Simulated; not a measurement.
Start of a relaxation of hcp Ti (1 0 0) on rutile TiO2 (1 0 0), one O vacancy in the substrate about 2 Å from each interface (film strained to the substrate, faces as cut), prepared with a machine-learned potential:

```xyz
50
Lattice="5.5087 0.0000 0.0956 2.3196 4.9966 -0.0003 0.2342 -1.2824 24.0296" Properties=species:S:1:pos:R:3 pbc="T T T"
Ti     3.7968     2.3285     3.5456
Ti     5.5509    -0.2839     3.6134
Ti     2.1492    -0.6559     0.7316
Ti     6.5827     2.2217     1.3715
O      2.5290     1.3586     0.1117
O      6.4281     3.8979     0.1699
O      3.9943     4.0791     4.2252
O      5.4556     1.5511     4.2386
O      2.1354     2.9436     2.5720
O      0.6042     0.3270     1.6935
O      4.6319     2.5298     1.7203
Ti     3.7418     2.2964     8.1462
Ti     5.4392    -0.1930     8.1103
Ti     2.7293    -0.2287     5.8569
Ti     6.5429     2.2724     5.8237
O      2.6808     1.5017     4.8314
O      6.6104     4.0645     4.9057
O      3.7711     4.0942     9.0470
O      5.3519     1.5279     9.1317
O      3.7548     0.5148     7.3216
O      2.1610     2.9961     7.2275
O      1.0122     0.5057     6.5953
O      4.9225     2.9899     6.6956
Ti     3.6098     2.3264    12.6010
Ti     4.6655    -0.5462    13.2523
Ti     2.6746    -0.2240    10.3638
Ti     6.4181     2.3850    10.4362
O      2.5908     1.5969     9.7184
O      6.6367     4.1208     9.7228
O      3.4219     4.0063    13.7844
O      5.0312     1.4543    13.8555
O      3.1685     0.4190    12.2044
O      1.6769     2.6187    12.1871
O      4.7277     3.0292    11.3358
Ti     3.9229     0.9499    15.7324
Ti     7.9065     3.5020    15.8372
Ti     5.1675     3.3295    14.6637
Ti     1.5577     1.0245    13.7829
Ti     2.8132     2.8004    18.4114
Ti     4.4935     0.3511    18.5902
Ti     5.0227     3.9528    17.1187
Ti     6.5434     1.3921    16.8975
Ti     7.3346     4.2065    21.2687
Ti     3.4855     1.7688    20.8562
Ti     1.6224     0.2457    19.4961
Ti     5.6601     2.7899    19.5139
Ti     4.7923    -0.3722    24.1954
Ti     2.9325     1.9710    23.3078
Ti     5.7987     1.8541    22.2630
Ti     4.3351     4.3994    22.1703
```

All values below come from PBE (plane waves to 420 eV, PAW). Scalar-relativistic, without spin–orbit coupling; the runs are not spin-polarised. Its k-point mesh 5×5×1, Fermi–Dirac width 0.05 eV.

Held fixed: cell quantities a, b, gamma; free forces relaxed under 0.04 eV/Å.

Problem. What does it relax into, and how much energy is released?

Solution. The energy falls by 1.943 eV, and the end has space group P1.

```xyz
50
Lattice="5.5060 0.0019 0.1978 2.3212 4.9954 -0.0627 0.6826 -1.7899 23.8363" Properties=species:S:1:pos:R:3 pbc="T T T"
Ti     3.9492     2.0720     3.5419
Ti     5.6183    -0.5287     3.6714
Ti     2.4172    -0.8895     0.8706
Ti     6.8139     1.9500     1.4309
O      2.7324     1.1155     0.1009
O      6.7198     3.5015     0.1713
O      4.0739     3.8631     4.1207
O      5.5384     1.2868     4.2592
O      2.3295     2.6711     2.5607
O      0.7504     0.0596     1.6356
O      4.8515     2.2642     1.7208
Ti     3.8097     2.1562     8.0682
Ti     5.4590    -0.3233     8.1667
Ti     2.7853    -0.3914     5.8546
Ti     6.6473     2.0886     5.8837
O      2.7952     1.3048     4.8393
O      6.6917     3.8401     4.9114
O      3.7919     3.9626     8.9365
O      5.3925     1.4285     9.0821
O      3.7928     0.3405     7.3181
O      2.2053     2.8319     7.1572
O      1.0654     0.3220     6.5423
O      4.9814     2.8098     6.6365
Ti     3.6467     2.2933    12.5247
Ti     4.7199    -0.5103    13.1329
Ti     2.6219    -0.3217    10.3473
Ti     6.4481     2.2744    10.4139
O      2.5788     1.4559     9.6528
O      6.6269     4.0271     9.7387
O      3.4645     3.9199    13.6803
O      4.9856     1.5380    13.8024
O      3.1183     0.3835    12.1903
O      1.7105     2.5858    12.0817
O      4.7631     2.9385    11.2335
Ti     4.2375     0.9454    15.6409
Ti     8.0199     3.6298    15.7032
Ti     5.2929     3.4603    14.6240
Ti     1.4238     0.9296    13.4910
Ti     3.2919     2.3514    18.2089
Ti     5.0225    -0.0243    18.3552
Ti     5.3717     3.6587    17.0408
Ti     6.9840     1.1319    16.7325
Ti     7.9553     3.7407    21.1283
Ti     4.0760     1.2514    20.6137
Ti     2.0718    -0.1137    19.3975
Ti     6.1263     2.5031    19.4197
Ti     5.3461    -1.2664    24.2279
Ti     3.7856     1.1973    23.0266
Ti     6.5818     1.3056    22.1399
Ti     5.1258     3.6133    22.0251
```
